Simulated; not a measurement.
Structure of amorphous Si64H8 on silicon (111) (periodic cell): The frame is taken from a snapshot of dynamics held at 810 K (mean kinetic temperature of the stretch 789 K), run with the CHGNet potential and a short-range wall. The film was packed at a set density and make-up, and crystal atoms are held in the hot stages. The stretch lasted under a few ps.

```
CELL_PARAMETERS angstrom
      7.73575     0.00000     0.00000
      0.00000    13.39871     0.00000
      0.00000     0.00000    25.81169
ATOMIC_POSITIONS crystal
  Si 0.23788 0.06909 0.00493
  Si 0.03049 0.33329 0.01098
  Si 0.29480 0.58042 0.00389
  Si 0.02680 0.83343 0.00526
  Si 0.77890 0.07196 0.00651
  Si 0.51850 0.32964 0.02275
  Si 0.79440 0.57092 0.00825
  Si 0.51091 0.81945 0.00275
  Si 0.01988 0.99607 0.04220
  Si 0.22266 0.23564 0.04512
  Si 0.05804 0.49479 0.04054
  Si 0.26821 0.75014 0.04275
  Si 0.52390 0.99116 0.03647
  Si 0.76598 0.24180 0.04372
  Si 0.53530 0.49600 0.03780
  Si 0.74048 0.72698 0.03043
  Si 0.00000 0.00000 0.13397
  Si 0.25000 0.25000 0.13397
  Si 0.00000 0.50000 0.13397
  Si 0.25000 0.75000 0.13397
  Si 0.50000 0.00000 0.13397
  Si 0.75000 0.25000 0.13397
  Si 0.50000 0.50000 0.13397
  Si 0.75000 0.75000 0.13397
  Si 0.00000 0.16666 0.16456
  Si 0.25000 0.41667 0.16456
  Si 0.00000 0.66667 0.16456
  Si 0.25000 0.91666 0.16456
  Si 0.50000 0.16666 0.16456
  Si 0.75000 0.41667 0.16456
  Si 0.50000 0.66667 0.16456
  Si 0.75000 0.91666 0.16456
  Si 0.00000 0.16666 0.25633
  Si 0.25000 0.41667 0.25633
  Si 0.00000 0.66667 0.25633
  Si 0.25000 0.91666 0.25633
  Si 0.50000 0.16666 0.25633
  Si 0.75000 0.41667 0.25633
  Si 0.50000 0.66667 0.25633
  Si 0.75000 0.91666 0.25633
  Si 0.25000 0.08334 0.28691
  Si 0.00000 0.33333 0.28691
  Si 0.25000 0.58333 0.28691
  Si 0.00000 0.83333 0.28691
  Si 0.75000 0.08334 0.28691
  Si 0.50000 0.33333 0.28691
  Si 0.75000 0.58333 0.28691
  Si 0.50000 0.83333 0.28691
  Si 0.23861 0.08506 0.38636
  Si 0.99696 0.32388 0.38413
  Si 0.23285 0.59985 0.37682
  Si 0.00160 0.84388 0.37858
  Si 0.74779 0.10400 0.38820
  Si 0.47173 0.34864 0.38299
  Si 0.73783 0.58940 0.38171
  Si 0.49334 0.85070 0.38217
  Si 0.98975 0.01721 0.41883
  Si 0.24507 0.24314 0.41725
  Si 0.96587 0.49896 0.41067
  Si 0.25583 0.75509 0.41779
  Si 0.50318 0.02354 0.42087
  Si 0.71008 0.28031 0.42653
  Si 0.45780 0.51134 0.41774
  Si 0.75277 0.76015 0.39943
  Si 0.54775 0.52624 0.70925
  Si 0.64376 0.14107 0.67560
  Si 0.47229 0.85723 0.91671
  Si 0.03619 0.98400 0.64435
  Si 0.27927 0.14248 0.66507
  Si 0.17164 0.30919 0.51173
  Si 0.34367 0.94043 0.66158
  Si 0.19553 0.50250 0.87708
  Si 0.91971 0.70089 0.87109
  Si 0.15848 0.96982 0.87009
  Si 0.69948 0.79182 0.58193
  Si 0.22834 0.38112 0.77043
  Si 0.03168 0.68893 0.69840
  Si 0.83902 0.42564 0.87776
  Si 0.44262 0.87226 0.57337
  Si 0.46387 0.05600 0.59514
  Si 0.20119 0.66732 0.91526
  Si 0.58224 0.60674 0.80451
  Si 0.42292 0.69690 0.71284
  Si 0.74126 0.66509 0.50850
  Si 0.62111 0.09869 0.83692
  Si 0.99762 0.55503 0.49057
  Si 0.99177 0.50009 0.80760
  Si 0.14827 0.88792 0.79149
  Si 0.05936 0.26039 0.69294
  Si 0.23680 0.67497 0.49457
  Si 0.27107 0.23898 0.87560
  Si 0.76810 0.36368 0.68268
  Si 0.99236 0.49260 0.70071
  Si 0.58121 0.32903 0.87163
  Si 0.63895 0.81990 0.76930
  Si 0.93736 0.74681 0.78200
  Si 0.40014 0.92012 0.75236
  Si 0.97689 0.02014 0.50767
  Si 0.35202 0.05398 0.91526
  Si 0.09381 0.35928 0.91795
  Si 0.97758 0.97737 0.73720
  Si 0.78774 0.10104 0.76336
  Si 0.26845 0.65502 0.63596
  Si 0.64494 0.29232 0.77225
  Si 0.02492 0.11641 0.85428
  Si 0.75063 0.57627 0.91989
  Si 0.49328 0.56363 0.51103
  Si 0.94620 0.25186 0.78855
  Si 0.40505 0.73173 0.84868
  Si 0.89962 0.15456 0.63063
  Si 0.45314 0.26282 0.70279
  Si 0.87428 0.84074 0.68583
  Si 0.16044 0.50487 0.62756
  Si 0.98910 0.41719 0.55894
  Si 0.82113 0.05521 0.91382
  Si 0.94999 0.85755 0.90827
  Si 0.94349 0.89318 0.56884
  Si 0.68017 0.48557 0.62125
  Si 0.42797 0.40164 0.65133
  Si 0.20498 0.78548 0.57613
  Si 0.43811 0.45085 0.82882
  Si 0.22888 0.62381 0.78285
  Si 0.81889 0.60490 0.74846
  Si 0.73190 0.65201 0.64724
  Si 0.94105 0.18565 0.54034
  Si 0.66924 0.88955 0.85333
  Si 0.74659 0.31292 0.51776
  Si 0.30274 0.20142 0.78726
  H  0.29550 0.25675 0.54722
  H  0.44102 0.01978 0.76816
  H  0.74634 0.79939 0.45396
  H  0.40472 0.11187 0.55087
  H  0.54775 0.33115 0.96615
  H  0.15730 0.01261 0.51777
  H  0.71233 0.21786 0.54521
  H  0.56795 0.58703 0.91777
```

These are PBE, scalar-relativistic without spin-orbit coupling (plane waves to 420 eV, PAW) values and carry that method's errors. Sampling: a 2×1×1 Γ-centred mesh; Fermi-Dirac width 0.1 eV; no spin polarisation.

Q: What static pressure (without the ions' kinetic part) does the frame have on this sampling and cutoff?

A: -0.67 GPa

Q: Give the DFT forces beside those of the CHGNet potential, and the mean absolute difference of the components.

A: 
| atom | Fx | Fy | Fz | Fx CHGNet | Fy CHGNet | Fz CHGNet |
|---|---|---|---|---|---|---|
| Si1 | 3.03 | 1.09 | -0.51 | 2.16 | 0.86 | -0.48 |
| Si2 | -1.94 | 0.63 | -1.10 | -1.12 | 0.42 | -0.84 |
| Si3 | -0.67 | 1.35 | 0.00 | -0.43 | 0.56 | 0.14 |
| Si4 | -1.60 | -0.69 | -0.30 | -0.98 | -0.48 | -0.12 |
| Si5 | -0.62 | 0.87 | 0.08 | -0.45 | 0.43 | -0.06 |
| Si6 | -1.33 | -1.28 | 0.02 | -0.33 | -0.75 | -0.72 |
| Si7 | 0.53 | -1.42 | 0.21 | 0.18 | -0.89 | 0.02 |
| Si8 | -0.16 | 0.86 | 0.81 | -0.11 | 0.76 | 0.50 |
| Si9 | -1.51 | -1.49 | 0.66 | -1.07 | -1.11 | 0.43 |
| Si10 | 3.29 | -0.84 | -0.38 | 1.81 | -0.66 | -0.20 |
| Si11 | -0.98 | 0.62 | 0.46 | -0.67 | 0.38 | 0.14 |
| Si12 | -0.26 | -0.88 | -0.68 | -0.23 | -0.38 | -0.44 |
| Si13 | -1.00 | 0.01 | 0.38 | -0.64 | -0.05 | 0.14 |
| Si14 | 0.67 | 0.08 | -0.80 | 0.45 | -0.07 | -0.27 |
| Si15 | 0.05 | 0.50 | 1.10 | -0.02 | 0.51 | 0.67 |
| Si16 | 1.85 | 2.29 | 1.78 | 1.36 | 1.62 | 1.11 |
| Si17 | 0.15 | 0.04 | 0.03 | 0.10 | -0.04 | 0.02 |
| Si18 | -0.22 | -0.24 | 0.44 | -0.06 | -0.12 | 0.30 |
| Si19 | 0.48 | 0.05 | -0.39 | 0.32 | 0.02 | -0.14 |
| Si20 | 0.16 | 0.14 | 0.09 | 0.12 | 0.00 | 0.02 |
| Si21 | 0.31 | -0.18 | -0.80 | 0.14 | -0.10 | -0.41 |
| Si22 | 0.41 | -0.25 | 0.32 | 0.13 | -0.13 | 0.16 |
| Si23 | 0.18 | 0.25 | -0.66 | 0.16 | 0.06 | -0.21 |
| Si24 | -0.16 | -0.29 | -1.18 | -0.03 | -0.21 | -0.77 |
| Si25 | -0.01 | 0.02 | 0.29 | 0.00 | 0.00 | 0.09 |
| Si26 | -0.10 | 0.06 | -0.08 | -0.01 | 0.00 | 0.00 |
| Si27 | -0.11 | 0.03 | -0.15 | -0.04 | 0.04 | -0.06 |
| Si28 | -0.02 | 0.06 | -0.03 | 0.01 | -0.02 | 0.03 |
| Si29 | -0.07 | -0.03 | -0.22 | 0.00 | -0.02 | -0.03 |
| Si30 | -0.11 | 0.00 | -0.23 | -0.02 | -0.01 | -0.04 |
| Si31 | 0.08 | 0.03 | 0.07 | 0.02 | 0.05 | 0.02 |
| Si32 | -0.08 | 0.02 | -0.16 | -0.03 | -0.02 | -0.01 |
| Si33 | -0.03 | -0.07 | -0.06 | -0.02 | 0.00 | 0.02 |
| Si34 | 0.09 | -0.03 | 0.14 | 0.01 | -0.02 | 0.05 |
| Si35 | 0.07 | -0.04 | 0.02 | 0.01 | -0.01 | -0.01 |
| Si36 | 0.07 | -0.02 | -0.04 | 0.00 | -0.01 | -0.04 |
| Si37 | 0.07 | -0.06 | 0.28 | 0.03 | -0.03 | 0.05 |
| Si38 | 0.13 | 0.05 | 0.20 | 0.01 | 0.00 | 0.06 |
| Si39 | 0.03 | 0.02 | -0.02 | 0.00 | 0.00 | 0.04 |
| Si40 | 0.02 | -0.02 | 0.24 | 0.01 | -0.01 | -0.01 |
| Si41 | -0.26 | 0.11 | 0.79 | -0.07 | 0.01 | 0.49 |
| Si42 | -0.17 | -0.20 | 0.79 | -0.06 | -0.11 | 0.36 |
| Si43 | 0.01 | 0.12 | -0.19 | -0.01 | 0.18 | -0.13 |
| Si44 | 0.23 | 0.23 | 0.03 | 0.09 | 0.18 | 0.02 |
| Si45 | 0.10 | 0.41 | 1.00 | -0.03 | 0.22 | 0.67 |
| Si46 | -0.17 | 0.13 | 0.64 | -0.09 | 0.14 | 0.29 |
| Si47 | -0.19 | 0.09 | 0.44 | -0.09 | -0.02 | 0.19 |
| Si48 | -0.32 | 0.14 | 0.54 | -0.09 | 0.20 | 0.27 |
| Si49 | 1.20 | -0.50 | -0.95 | 0.66 | -0.07 | -0.67 |
| Si50 | -1.05 | 0.99 | -0.35 | -0.65 | 0.57 | -0.01 |
| Si51 | -0.68 | -0.82 | 0.35 | -0.32 | -0.76 | 0.26 |
| Si52 | 0.90 | 0.42 | 0.62 | 0.53 | 0.20 | 0.17 |
| Si53 | -0.49 | 0.54 | -0.71 | -0.36 | 0.33 | -0.39 |
| Si54 | 0.07 | -0.26 | -0.12 | 0.03 | -0.31 | 0.32 |
| Si55 | -1.52 | -0.50 | -0.72 | -1.00 | -0.41 | -0.42 |
| Si56 | 0.22 | 0.20 | -0.14 | -0.02 | -0.02 | -0.13 |
| Si57 | -0.78 | -1.23 | -1.08 | -0.41 | -0.79 | -0.76 |
| Si58 | -0.47 | 2.06 | 0.83 | -0.34 | 1.37 | 0.38 |
| Si59 | 1.68 | -0.53 | -1.79 | 1.09 | -0.31 | -1.05 |
| Si60 | -0.64 | 1.01 | -1.77 | -0.21 | 0.70 | -1.06 |
| Si61 | -0.36 | -1.33 | -0.21 | -0.22 | -0.74 | -0.35 |
| Si62 | 1.54 | -1.14 | -0.78 | 0.94 | -0.52 | -0.64 |
| Si63 | 1.06 | 0.64 | -0.06 | 0.81 | 0.39 | 0.01 |
| Si64 | -0.70 | 0.18 | 0.04 | -0.33 | 0.91 | 0.68 |
| Si65 | 0.05 | 0.43 | 0.34 | -0.14 | 0.34 | 0.27 |
| Si66 | -0.07 | -1.01 | -0.49 | -0.05 | -0.85 | 0.06 |
| Si67 | -0.87 | 0.63 | -0.66 | -0.72 | 0.39 | -0.37 |
| Si68 | 0.52 | 0.40 | 0.26 | -0.05 | 0.27 | 0.16 |
| Si69 | -0.27 | -1.11 | -0.74 | -0.15 | -0.86 | -0.36 |
| Si70 | 0.19 | -1.84 | -0.33 | 0.38 | -1.45 | 0.05 |
| Si71 | -0.80 | 0.14 | -0.39 | -0.43 | 0.09 | -0.35 |
| Si72 | 0.58 | 0.64 | 0.47 | 0.35 | 0.44 | 0.33 |
| Si73 | -0.09 | -0.77 | 0.78 | 0.11 | -0.24 | 0.55 |
| Si74 | -0.85 | -2.12 | -0.24 | -1.13 | -1.70 | -0.24 |
| Si75 | 0.82 | -1.34 | -0.15 | 0.90 | -1.45 | -0.19 |
| Si76 | -0.72 | 0.05 | -0.18 | -0.41 | 0.08 | -0.18 |
| Si77 | 0.85 | -0.05 | -1.28 | 0.30 | 0.03 | -0.73 |
| Si78 | -0.19 | -0.28 | 0.22 | -0.06 | -0.19 | 0.20 |
| Si79 | 1.11 | 2.34 | 0.53 | 0.86 | 2.01 | 0.51 |
| Si80 | 0.78 | -0.57 | 1.61 | 0.59 | -0.48 | 0.92 |
| Si81 | 0.36 | -0.75 | -0.04 | 0.11 | -0.41 | -0.37 |
| Si82 | -0.93 | -0.03 | 0.84 | -0.61 | -0.10 | 0.38 |
| Si83 | 0.35 | -0.41 | 0.28 | 0.27 | -0.33 | 0.18 |
| Si84 | -0.10 | 0.06 | 0.21 | 0.05 | 0.08 | 0.50 |
| Si85 | -0.64 | -0.73 | 1.71 | -0.30 | -0.77 | 1.23 |
| Si86 | -0.22 | 0.95 | 2.37 | -0.29 | 0.68 | 1.85 |
| Si87 | 0.19 | -0.58 | -0.47 | 0.16 | -0.48 | -0.37 |
| Si88 | -0.53 | -1.08 | 0.54 | -0.57 | -0.64 | 0.45 |
| Si89 | -0.77 | 0.32 | 0.18 | -0.63 | 0.05 | 0.08 |
| Si90 | 0.26 | -0.48 | 2.20 | 0.04 | -0.49 | 1.53 |
| Si91 | 0.32 | -0.65 | 0.90 | 0.14 | -0.77 | 0.77 |
| Si92 | 0.86 | -0.35 | 0.91 | 0.54 | -0.23 | 0.49 |
| Si93 | 0.21 | -0.96 | 0.15 | -0.08 | -0.57 | 0.43 |
| Si94 | 0.07 | -1.33 | -0.38 | 0.28 | -0.80 | -0.33 |
| Si95 | 0.15 | -0.81 | -0.78 | 0.32 | -0.55 | -0.41 |
| Si96 | 0.87 | 1.17 | 1.12 | 0.70 | 0.92 | 0.70 |
| Si97 | 0.62 | -0.88 | -1.45 | 0.61 | -0.17 | -1.16 |
| Si98 | -1.17 | 0.38 | 0.00 | -0.37 | 0.35 | 0.31 |
| Si99 | 1.04 | 1.01 | 0.82 | 1.05 | 0.87 | 0.90 |
| Si100 | -0.49 | -0.46 | 0.68 | -0.28 | -0.26 | 0.29 |
| Si101 | -0.28 | 0.22 | -0.76 | -0.36 | 0.22 | -0.51 |
| Si102 | 0.01 | 0.43 | -0.99 | 0.12 | 0.30 | -0.76 |
| Si103 | 0.20 | 2.12 | -0.11 | 0.12 | 1.85 | 0.10 |
| Si104 | 0.67 | 0.54 | 0.83 | 0.10 | 0.23 | 0.59 |
| Si105 | -0.37 | 1.83 | -0.53 | -0.13 | 1.45 | -0.32 |
| Si106 | 1.85 | -0.06 | -0.58 | 0.89 | 0.01 | -0.22 |
| Si107 | -0.60 | 0.24 | -0.72 | -0.47 | 0.23 | -0.85 |
| Si108 | 0.38 | -0.25 | -0.69 | 0.41 | -0.46 | -0.55 |
| Si109 | -0.35 | -0.19 | 0.00 | -0.18 | -0.06 | 0.37 |
| Si110 | 1.44 | 0.07 | 0.14 | 1.08 | -0.04 | 0.12 |
| Si111 | -0.19 | 0.29 | 0.36 | -0.09 | 0.14 | 0.40 |
| Si112 | -1.04 | 0.07 | 0.29 | -0.63 | 0.28 | 0.31 |
| Si113 | 0.19 | -2.52 | -0.61 | 0.22 | -2.23 | -0.50 |
| Si114 | -0.45 | 1.20 | -0.56 | -0.18 | 0.92 | -0.70 |
| Si115 | -0.67 | -0.49 | -0.56 | -0.51 | -0.39 | -0.34 |
| Si116 | 0.19 | 1.43 | 1.10 | -0.18 | 0.84 | 0.57 |
| Si117 | 0.33 | -0.76 | 0.61 | 0.23 | -0.54 | 0.50 |
| Si118 | 0.22 | -0.40 | -1.06 | 0.05 | -0.03 | -0.58 |
| Si119 | -1.15 | 1.26 | -0.75 | -0.79 | 0.91 | -0.68 |
| Si120 | -1.83 | -1.51 | -1.19 | -1.63 | -1.47 | -0.91 |
| Si121 | 0.05 | 0.97 | -0.74 | -0.19 | 0.77 | -0.47 |
| Si122 | 0.28 | 0.94 | -0.22 | 0.06 | 0.37 | -0.15 |
| Si123 | -1.11 | -1.57 | 0.07 | -0.53 | -1.07 | -0.26 |
| Si124 | 0.00 | 0.61 | 0.55 | 0.09 | 0.59 | 0.07 |
| Si125 | 1.30 | -0.56 | -0.16 | 0.83 | -0.30 | 0.23 |
| Si126 | 0.81 | 1.30 | 0.62 | 0.92 | 1.08 | 0.30 |
| Si127 | -0.69 | 1.91 | -1.13 | -0.25 | 0.95 | -0.42 |
| Si128 | -0.20 | -0.14 | -0.18 | -0.05 | 0.10 | -0.37 |
| H129 | 0.53 | 0.22 | 0.11 | -0.18 | 0.49 | -0.20 |
| H130 | 0.12 | 1.41 | 0.40 | 0.12 | 0.65 | 0.21 |
| H131 | 0.08 | -0.46 | 1.10 | 0.03 | -0.69 | -0.08 |
| H132 | -0.32 | 0.64 | -1.02 | -0.29 | 0.35 | -0.53 |
| H133 | -0.16 | -0.07 | -1.01 | -0.36 | -0.12 | 0.13 |
| H134 | 1.81 | 0.04 | 0.34 | 0.91 | 0.06 | -0.04 |
| H135 | -0.83 | -0.82 | 0.64 | -0.60 | -0.24 | 0.14 |
| H136 | -1.62 | 0.18 | -0.17 | -0.69 | 0.10 | -0.32 |
(forces in eV/Å)
Mean absolute difference 0.247 eV/Å against an r.m.s. DFT component of 0.80 eV/Å.
